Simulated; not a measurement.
For chalcopyrite LiInTe2, RPBE (plane waves, PAW) gives:

```
Property                  Result
------------------  ------------
lattice constant a       6.640 Å
c axis length           12.975 Å
bulk modulus            20.9 GPa
cohesive energy     2.53 eV/atom
```

Task: What does r²SCAN (plane waves, PAW) give for the same quantities?

Result: 
- lattice constant a: 6.493 Å (decreases by 2.2 %)
- lattice parameter c: 12.668 Å (drops by 2.4 %)
- bulk modulus: 25.9 GPa (increases by 24 %)
- cohesive energy: 2.91 eV/atom (goes up by 0.38 eV/atom)

Changes are worked out from the printed values.

Unless a cell is named, each level is at its own relaxed cell (RPBE 35.76, r²SCAN 33.38 Å³/atom).

Levels without +SOC leave out spin–orbit coupling, which shifts energies and cells of such heavy elements.

Caveats: the cell is over a tenth larger than the published one under RPBE, which tends to overestimate the volumes of solids with heavy elements. The program's density-functional and Hartree–Fock values are scalar-relativistic unless marked +SOC, with PAW data made under PBE.
